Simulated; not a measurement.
Unnamed-code run on VIr3 (P4mm, 4 atoms in the cell): self-consistent single point.

Computed with LDA (PW92), default PAW files made with PBE (plane waves; the unnamed code).

The change in words: lattice scaled by 0.98; kpoints.mp_grid.grid: 9 9 9 → 6 6 6; scf.occupations.width: 0.1 eV → 0.05 eV. Reference geometry:
```
VIr3
1.0
    3.79774     0.00000     0.00000
    0.00000     3.79774     0.00000
    0.00000     0.00000     3.79774
V Ir
1 3
Direct
  0.00000   0.00000   0.01317
  0.50000   0.50000   0.00000
  0.00000   0.50000   0.50000
  0.50000   0.00000   0.50000
```

Reference input (self-consistent single point, DFT, LDA (PW92), plane waves, default PAW files made with PBE): basis.ecutwfc = 420 eV; kpoints.mp_grid.grid = 9 9 9; hamiltonian.xc = lda; hamiltonian.pseudopotentials = {kind: paw} (the program's default PAW files); scf.occupations.method = gaussian; scf.occupations.width = 0.1 eV. This run's input differs from it in these lines:

Unnamed-code input:
```diff
@@ -2,5 +2,5 @@
   lattice:
-    - [3.797736, 0.000000, 0.000000]
-    - [0.000000, 3.797736, 0.000000]
-    - [0.000000, 0.000000, 3.797736]
+    - [3.721781, 0.000000, 0.000000]
+    - [0.000000, 3.721781, 0.000000]
+    - [0.000000, 0.000000, 3.721781]
   atoms:
@@ -14,3 +14,3 @@
   mp_grid:
-    grid: [9, 9, 9]
+    grid: [6, 6, 6]
 hamiltonian:
@@ -22,3 +22,3 @@
     method: gaussian
-    width: 0.1
+    width: 0.05
 output:
```

Output (repeated stretches shortened):

```
SCF iter   1: F=—  HF=-37852.512314 eV  |F-HF|=—  |Δ(HF+E_count)|=         —  Δρ=1.93e-2  dr2=2.64e-1  ethr=1.77e-3  ⟨swp⟩=5.6  Hψ=5153  notcnv=0
all-band conjugate gradients solve this SCF's bands
preconditioner: auto → Kerker (q_TF=auto, 2.828 Å⁻¹)
SCF iter   2: F=—  HF=-37852.500489 eV  |F-HF|=—  |Δ(HF+E_count)|=   1.18e-2  Δρ=9.96e-3  dr2=7.40e-2  ethr=4.12e-4  ⟨swp⟩=2.0  Hψ=2076  notcnv=0  defer=40
   [... lines left out ...]
SCF iter   4: F=—  HF=-37852.495426 eV  |F-HF|=—  |Δ(HF+E_count)|=   3.22e-5  Δρ=2.23e-4  dr2=2.00e-5  ethr=1.01e-6  ⟨swp⟩=2.0  Hψ=1732  notcnv=0  defer=47
SCF iter   5: F=—  HF=-37852.495419 eV  |F-HF|=—  |Δ(HF+E_count)|=   7.35e-6  Δρ=3.87e-5  dr2=1.54e-6  ethr=3.13e-8  ⟨swp⟩=2.0  Hψ=2071  notcnv=0  defer=50
SCF iter   6: F=—  HF=-37852.495418 eV  |F-HF|=—  |Δ(HF+E_count)|=   3.17e-7  Δρ=1.36e-5  dr2=1.48e-7  ethr=2.41e-9  ⟨swp⟩=2.0  Hψ=2057  notcnv=0  defer=50
SCF iter   7: F=-37852.495418 eV  HF=-37852.495418 eV  |F-HF|=1.92e-9  |Δ(HF+E_count)|=   2.87e-8  Δρ=2.43e-6  dr2=2.80e-9  ethr=1.56e-10  ⟨swp⟩=7.7  Hψ=5416  notcnv=0
SCF 1 converged in 7 iterations: F = -37852.495418 eV  dr2 = 2.80e-9
Free energy (F): -37852.495418 eV
Internal energy: -37852.492479 eV  (E = F + TS)
E sigma→0 (E₀):  -37852.493949 eV
Entropy (-TS):   -0.002939 eV (-0.735 meV/atom)
Fermi energy:    25.588549 eV
--- Forces (eV/Å), atoms counted from 1 ---
  atom   1  V     -0.00000000     0.00000000    -0.26658900
  atom   2  Ir     0.00000000     0.00000000     0.12428112
  atom   3  Ir     0.00000000     0.00000000     0.07115272
  atom   4  Ir     0.00000000     0.00000000     0.07115272
--- Stress (GPa, compression-positive) ---
       16.761972       0.000000       0.000000
        0.000000      16.761972       0.000000
        0.000000       0.000000      16.915329
  P = ⅓ Tr σ = 16.8131 GPa (168.131 kbar)
  The stress holds the Pulay correction. Without it, at fixed plane waves, as pw.x and ABINIT print it: P = 16.7496 GPa
```

The run converged in 7 iterations. Against the reference run the free energy goes up by 23.1 meV/atom, the pressure goes from -6.96 to 16.81 GPa and the largest force goes from 0.141 to 0.267 eV/Å. These differences mix the compression with the coarser k-mesh and narrower smearing. The forces in particular may not be converged on the 6 6 6 mesh at 0.05 eV, so their rise should not be read as an effect of compression alone.

The starting cell comes from a database of computed structures (which also holds hypothetical and non-ambient phases and stackings), without a prior relaxation at this level. Its lattice was rescaled by up to half a per cent. One atom was moved a little off its site on purpose. For this run, on top of that: lattice scaled by 0.98. Spin polarisation is off. With a pressure of about 17 GPa the cell is away from its equilibrium volume at this level. The unnamed code's pressure includes its estimate of the finite-basis (Pulay) stress.
